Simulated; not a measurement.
Take Si in the diamond structure (space group Fd-3m, No. 227; a = 5.434 Å) as the base. Axes: x, y, z lie along the cube axes.

Method: PBEsol/PAW, no spin-orbit coupling.

Strains are applied to the cell and any free atomic positions relax.

One change was made to it. Results:

```tsv
quantity	base	after
energy relative to the base (free energy F)	0 meV/atom	+2.2 meV/atom
band gap	0.47 eV	0.28 eV
valence-band top at Γ (three highest levels, from the VBM)	0.00, 0.00, 0.00 eV	0.00, -0.11, -0.11 eV
```

Name the change that was made.
A) uniaxial strain ε_zz = −1.50 %
B) uniaxial strain ε_zz = +0.50 %
C) uniaxial strain ε_zz = −2.00 %
D) uniaxial strain ε_zz = −2.50 %

A, uniaxial strain ε_zz = −1.50 %. For comparison, the band gap in the other runs: uniaxial strain ε_zz = −2.00 % gives 0.22 eV; uniaxial strain ε_zz = −2.50 % gives 0.15 eV; uniaxial strain ε_zz = +0.50 % gives 0.45 eV.

No phonon test of stability was made. The zero or small gap of Si under uniaxial strain ε_zz = −1.50 %, Si under uniaxial strain ε_zz = −2.00 % and Si under uniaxial strain ε_zz = −2.50 % can change with the level of theory.
